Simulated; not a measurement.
## A computed series for hypothetical anatase PtCl2: element substitutions

The parent structure is PtCl$_{2}$ in the anatase structure (space group I4_1/amd, No. 141; a = 5.203 Å, c = 10.124 Å; a hypothetical phase, not in the database extracts checked). On relaxing, its c/a ratio fell far below that of usual anatase. Its octahedra are compressed along c, with two Pt–Cl distances of 2.346 Å and four of 2.608 Å, while their angles are close to 90°.

Each row replaces one element on all its sites; cell and atoms are relaxed.

Calculations: DFT with PBE, PAW potentials and a 420 eV plane-wave cutoff, without spin-orbit coupling.

```csv
variant,c/a ratio,density,shortest interatomic distance
base,1.946,6.45 g/cm³,2.346 Å
Cl → F,1.950,7.73 g/cm³,2.045 Å
Cl → I,1.973,7.82 g/cm³,2.645 Å
Pt → Re,2.501,6.62 g/cm³,2.398 Å
```

No phonon test of stability was made. As relaxed here, PtF2, PtI2 and ReCl2 are hypothetical phases, not in the database extracts checked. No Hubbard U is applied, and correlation can decide whether such a compound is a metal. All final runs are without spin polarisation. ReCl2 changed shape markedly on relaxing (its c/a ratio rose from 1.946 to 2.501) and so came back close to the usual anatase shape. The relaxations kept the symmetry of the starting structure, so distortions that lower it were not tried. PtF2 and ReCl2 have a high density of states at the Fermi level and may be magnetic at this level.
